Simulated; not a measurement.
Structure of amorphous C60H16 (periodic cell):

```xyz
76
Lattice="8.3436 0.1032 -0.1218 0.1032 8.3574 -0.2126 -0.1218 -0.2126 9.1324" Properties=species:S:1:pos:R:3 pbc="T T T"
C      7.7766     6.4113     0.9756
C      5.6195     3.8086     8.6562
C      6.2722     2.6648     8.1809
C      5.3788     0.3238     0.7712
C      5.8892     0.7482     3.7406
C      7.7382     5.0256     0.3889
C      5.7495     4.0017     5.2353
C      2.7003     2.6595     5.1219
C      8.2391     5.9288     6.3747
C      5.5013     2.1027     3.7741
C      6.6235     0.5483     1.3505
C      5.2242     7.0531     7.5447
C      5.9284     6.3264     0.6563
C      8.0313     3.9306     4.4176
C      2.7461     7.7682     4.2515
C      0.1561     3.7961     0.1713
C      1.6366     7.8973     7.7410
C      2.7312     0.1207     5.8131
C      6.0195     0.1448     5.0955
C      1.5771     1.9522     7.2614
C      7.8112     0.3923     0.4485
C      1.2813     6.2612     2.8705
C      1.7974     2.3984     3.9361
C      2.4940     7.6155     6.6121
C      2.2897     1.7293     2.8321
C      8.4107     7.4454     0.0890
C      4.5150     4.5761     5.3377
C      1.7193     6.8775     4.1267
C      3.2723     3.8949     5.0011
C      6.4203     5.0462     0.1089
C      2.3153     5.8597     2.0123
C      1.0119     0.8222     8.0728
C      6.2291     1.4475     5.9665
C      7.6316     2.5507     8.6313
C      6.6398     0.1599     2.7682
C      1.6152     3.8919     0.1777
C      0.8303     5.6867     7.4072
C      4.0093     0.8696     1.1626
C      8.2658     6.5922     2.3906
C      7.4641     7.4411     3.1538
C      2.4364     4.8866     0.9186
C      4.2405     3.8776     8.7979
C      0.5396     3.1729     3.7505
C      3.6197     6.5936     2.1970
C      3.8126     4.9769     0.5891
C      5.4576     1.8424     7.2175
C      5.4540     7.2601     8.8315
C      5.8155     2.5635     4.9978
C      3.4934     2.9272     8.1325
C      0.8944     6.8356     8.3551
C      2.8506     1.6179     6.2430
C      4.5562     6.0203     1.3319
C      4.0699     2.0257     7.1838
C      7.0234     4.6655     4.9518
C      8.2148     1.1970     8.7232
C      3.4828     7.8878     2.9766
C      7.3162     7.4693     4.6693
C      7.3917     6.0872     5.3725
C      2.1269     2.9161     8.2941
C      3.3350     0.7294     2.5212
H      1.0994     6.6816     4.9814
H      7.3029     1.5279     6.1855
H      8.1690     8.0257     5.0892
H      4.9381     7.8751     6.9134
H      3.3050     0.4930     0.4066
H      1.7113     1.9147     1.9146
H      4.4594     5.6658     5.3060
H      0.2491     3.2268     2.6888
H      2.7587     4.5091     4.2488
H      0.7696     2.4237     6.6762
H      5.2437     2.7264     2.9219
H      5.3262     6.0611     7.1204
H      1.7368     5.1409     7.1402
H      5.1982     7.9850     5.1631
H      4.0873     1.9489     0.9709
H      2.6616     6.5688     6.3997
```

All values below come from PBE-D3(BJ), scalar-relativistic without spin-orbit coupling (plane waves to 420 eV, PAW).

It comes from a melt-quench run on a machine-learned potential (CHGNet), relaxed afterwards by DFT. The hot cell started wider than the set density and was brought back towards it in steps. It is the lowest in DFT energy of 2 quenches. It is a model cell: composition and starting density were chosen by hand, and all elements were melted together. The geometry includes D3(BJ) dispersion. A short ab initio anneal came between quench and relaxation. Its density started from a set value of 1.87 and ended at 1.92 g/cm³. The quench (nominally 640 K/ps over its main leg) was far faster than any real one, so the model tends to hold more defects than a real film. Values belong to this one cell and scatter from quench to quench. Volume and shape were free in the relaxation. On a 2×2×2 Γ-centred mesh force components of up to 0.36 eV/Å stay, since the relaxation ran on one k-point at (1/4, 1/4, 1/4).

Neighbours within C-C 1.74 Å, C-H 1.30 Å, H-H 0.90 Å count as bonded.

Q: Give the coordination numbers, mean bond lengths and angles.

A: 
```yaml
Mean coordination of C: 3.07 (2 with 2, 52 with 3, 6 with 4)
Mean coordination of H: 1.00 (16 with 1)
Mean C-C bond: 1.452 Å (spread 0.073 Å, 84 counted)
Mean C-H bond: 1.093 Å (spread 0.009 Å, 16 counted)
Bond angle at C: mean 117.8°, spread 10.5°
```

Q: Which atoms depart from the most common coordination of their element?

A: C9 has 2 (C37 1.31 Å, C58 1.32 Å); C14 has 2 (C43 1.33 Å, C54 1.36 Å); C19 has 4 (H74 1.10 Å, C5 1.49 Å, C33 1.58 Å, C57 1.59 Å); C20 has 4 (H70 1.10 Å, C32 1.50 Å, C59 1.52 Å, C51 1.66 Å); C33 has 4 (H62 1.10 Å, C46 1.52 Å, C48 1.53 Å, C19 1.58 Å); C38 has 4 (H75 1.10 Å, H65 1.10 Å, C60 1.52 Å, C4 1.53 Å); C51 has 4 (C8 1.54 Å, C18 1.56 Å, C53 1.59 Å, C20 1.66 Å); C57 has 4 (H63 1.10 Å, C40 1.52 Å, C58 1.55 Å, C19 1.59 Å).
